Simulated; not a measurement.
The reference is an 8-atom supercell of InCuS2 in the chalcopyrite structure (space group I-42d, No. 122; a = 5.483 Å, c = 11.044 Å) at its relaxed geometry.

Computed with PBEsol, scalar-relativistic without spin-orbit coupling.

Base values:

```
Property    Value
--------  -------
Pressure  0.0 GPa
```

Now apply this change: a neutral Cu on a In site (antisite), atoms relaxed at fixed cell, starting from a slightly rattled geometry.

Predict the new pressure.

The pressure goes from zero to -7.0 GPa.

How does this affect the largest displacement of a host atom from its site in the perfect cell?

The largest displacement of a host atom from its site in the perfect cell is 0.16 Å.

The cell is small, so the values are those of an ordered compound at a high defect concentration; dilute-limit values will differ. A case with no gap was solved on a k-mesh chosen for an insulator, which is coarse for it. All final runs are without spin polarisation. The defect cell is not spin-polarised.
